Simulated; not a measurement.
Relaxed 16-atom cells of (Ru,Os) in the hexagonal close-packed type, of low symmetry and near-random order, with the end members in the same type and cell. Here −b is the interaction parameter Ω of a regular solution. Left out are ordered and sheared cells and those that changed their type; one cell stands for each fraction.

Level of theory: PBE (plane waves to 420 eV, PAW). Spin–orbit coupling is left out; the runs are not spin-polarised.

```
cell   fraction of Os  mixing enthalpy (meV a mixed site)
-----  --------------  ----------------------------------
Ru                  0                                   0
OsRu7          0.1250                                  -4
OsRu           0.5000                                  -6
Os3Ru          0.7500                                  -6
Os7Ru          0.8750                                  -4
Os                  1                                   0
```

Task: Does y = y0 + (y1 − y0) x − b x (1 − x), with y0 and y1 the end rows describe these rows, with x the second column and y the third?

Result: The values span 6 only, too little against rounding and scatter for a fit to tell much.
